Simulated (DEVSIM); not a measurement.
Device: Schottky contact on n-type GaP, at 300 K.

```tsv
layer (left to right)	material	thickness (μm)	Nd (cm⁻³)	τn (s)	τp (s)
1	GaP	1.10	1.6e17	1.5e-7	1.5e-7
```

Left contact: Schottky, work function 4.92 eV, emission velocity 4.4e6 cm/s. Right contact: ohmic. Voltage is applied to the left contact. Recombination: SRH at mid-gap, radiative. Mobility is constant in doping.

This is a model device: material constants are rounded textbook-type values typed into the input, and sizes, dopings and lifetimes were drawn at random. Values at 300 K.

```csv
parameter,GaP
gap (eV),2.26
affinity (eV),3.8
permittivity,11.1
Nc (cm⁻³),1.8e19
Nv (cm⁻³),1.9e19
μn (cm²/Vs),250
μp (cm²/Vs),150
B (cm³/s),1e-13
```

Simulated with DEVSIM: 1D drift-diffusion, Boltzmann statistics, complete ionisation; no tunnelling, impact ionisation, image-force lowering or self-heating. Metal contacts follow the ideal Schottky-Mott rule: no Fermi-level pinning, no interface dipoles.

Task: Tabulate band edges, carrier densities and field at zero bias.

Result: Energies count from the Fermi level of the right contact; mesh points crowd at the junctions.

```
x (μm)    Ec (eV)  Ev (eV)  n (cm⁻³)  p (cm⁻³)  field (V/cm)
--------  -------  -------  --------  --------  ------------
0.000       1.120   -1.140     < 1e2     < 1e2       -220000
0.007893    0.950   -1.310      1900     < 1e2       -200000
0.01826     0.752   -1.508   4200000     < 1e2       -180000
0.03189     0.534   -1.726    1.9e10     < 1e2       -140000
0.05910     0.245   -2.015    1.4e15     < 1e2        -71000
0.08554     0.139   -2.121    8.4e16     < 1e2        -15000
0.1203      0.123   -2.137    1.6e17     < 1e2          -600
0.1814      0.122   -2.138    1.6e17     < 1e2           ≈ 0
0.2463      0.122   -2.138    1.6e17     < 1e2           ≈ 0
0.3315      0.122   -2.138    1.6e17     < 1e2           ≈ 0
0.4435      0.122   -2.138    1.6e17     < 1e2           ≈ 0
0.6331      0.122   -2.138    1.6e17     < 1e2           ≈ 0
0.7506      0.122   -2.138    1.6e17     < 1e2           ≈ 0
0.8401      0.122   -2.138    1.6e17     < 1e2           ≈ 0
0.9245      0.122   -2.138    1.6e17     < 1e2           ≈ 0
0.9724      0.122   -2.138    1.6e17     < 1e2           ≈ 0
1.009       0.122   -2.138    1.6e17     < 1e2           ≈ 0
1.037       0.122   -2.138    1.6e17     < 1e2           ≈ 0
1.065       0.122   -2.138    1.6e17     < 1e2           ≈ 0
1.080       0.122   -2.138    1.6e17     < 1e2           ≈ 0
1.091       0.122   -2.138    1.6e17     < 1e2           ≈ 0
1.100       0.122   -2.138    1.6e17     < 1e2           ≈ 0
```
